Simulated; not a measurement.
**CaS: biaxial strain +1.00 %, plane normal [001], relaxed out of plane**

Start from CaS in the rock salt structure (space group Fm-3m, No. 225; a = 5.6332 Å). Axes: x, y, z lie along the cube axes.

Perturbation: biaxial strain +1.00 %, plane normal [001], relaxed out of plane (Cartesian); in-plane vectors clamped, the third vector and the atoms free.

Calculations: DFT with PBEsol, PAW potentials and a 420 eV plane-wave cutoff, no spin-orbit coupling. k-mesh 10×10×10 (Γ-centred); smearing 0.05 eV (Fermi–Dirac).

```csv
quantity,base,changed,shift
volume per atom,22.34 Å³,22.72 Å³,+0.373 Å³
space group,Fm-3m (No. 225),I4/mmm (No. 139),–
shortest interatomic distance,2.817 Å,2.807 Å,-0.0094 Å
energy relative to the base (free energy F),0 meV/atom,+2.1 meV/atom,+2.1 meV/atom
"pressure (mean of the normal stresses, compression positive)",0.00 GPa,-0.96 GPa,-0.96 GPa
band gap,2.16 eV,2.19 eV,+0.03 eV
gap character,–,"indirect, Γ → M",–
smallest direct gap,3.00 eV,3.01 eV,+0.01 eV
electron mass,"1.4 mₑ along k, 0.29 mₑ across (at X)","1.5 mₑ along k, 0.30 mₑ across (at M)",–
"valence-band top at Γ (three highest levels, from the VBM)","0.00, 0.00, 0.00 eV","0.00, -0.01, -0.01 eV",–
out-of-plane strain,–,-0.33 %,–
ratio −ε⊥/ε∥,–,0.33,–
```

Cost of the whole job for the changed cell (relaxation, final SCF and bands): about 22 core-seconds (a rough figure).

Masses are band curvatures over ±0.01 Å⁻¹ around the edge. Along k means along the line from Γ to the band edge. Stability against distortions was not tested. Labels are those of the standard path for the cell's own space group.
